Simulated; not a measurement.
**YOF, carrier doping**

Take YOF (space group P4/nmm, No. 129; a = 3.8109 Å, c = 5.4213 Å; a cell from a computed database, its experimental status unchecked) as the base.

Carriers are added at fixed cell with a uniform background; the Fermi–Dirac width is that of 300 K.

All numbers come from PBEsol, PAW, 420 eV (no SOC).

Notes on the quantities. Fermi level from band edge: Fermi level relative to the doped band's edge (positive inside the band; to 0.05 eV).

```json
[
 {"electron density (10^21 cm⁻³)": "2", "Fermi level from band edge (eV)": "0.30"},
 {"electron density (10^21 cm⁻³)": "3", "Fermi level from band edge (eV)": "0.35"},
 {"electron density (10^21 cm⁻³)": "5", "Fermi level from band edge (eV)": "?"},
 {"electron density (10^21 cm⁻³)": "10", "Fermi level from band edge (eV)": "0.65"}
]
```

Problem. Fit E_F = C n^s, fitted as a line in log–log form (a parabolic band gives s = 2/3) to the rows shown and predict the withheld row.

Solution. Least squares on the printed values gives C = 0.21 eV, s = 0.49 (largest residual 0.01 eV); this predicts 0.46 eV, and the run gives 0.45 eV, in agreement.

Carriers are added with a uniform compensating background; total energy and stress of such cells depend on the potential's zero and are not compared; many-body gap narrowing is missing at this level. No phonon test of stability was made.
